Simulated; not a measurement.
We consider cubic perovskite BaZrO3, described by PBE-D3(BJ) (PAW).

Numerical settings: plane-wave cutoff 520 eV, 8×8×8 k mesh, Fermi–Dirac smearing 0.01 eV, scalar-relativistic PAW data made under PBE.

Cell (relaxed at this level):

```xyz
5
Lattice="4.2029 0.0000 0.0000 0.0000 4.2029 0.0000 0.0000 0.0000 4.2029" Properties=species:S:1:pos:R:3 pbc="T T T"
Ba     0.0000     0.0000     0.0000
Zr     2.1015     2.1015     2.1015
O      2.1015     0.0000     2.1015
O      0.0000     2.1015     2.1015
O      2.1015     2.1015     0.0000
```

Q: Predict the bulk modulus B0, band gap, smallest direct gap on the k points sampled and pressure derivative B′ of the bulk modulus.

A: 
bulk modulus B0: 155 GPa
band gap: 3.22 eV
smallest direct gap on the k points sampled: 3.43 eV
pressure derivative B′ of the bulk modulus: 4.4

Measured, for comparison: band gap 5.3 eV (temperature not stated, no zero-point or thermal correction, first of three measured values (5.3, 4.86, 4.8); as tabulated in Lindman et al. (2015), arXiv:1503.06612); bulk modulus 189 GPa (temperature not stated, no zero-point or thermal correction; as tabulated in Sepliarsky et al. (2023), arXiv:2212.03924). Computed (rounded) less measured: bulk modulus -18 %.

Spin–orbit coupling is not included.

The computed numbers hold no vibrational or temperature effects.

Computing time: about 60 core-seconds (a rough figure).
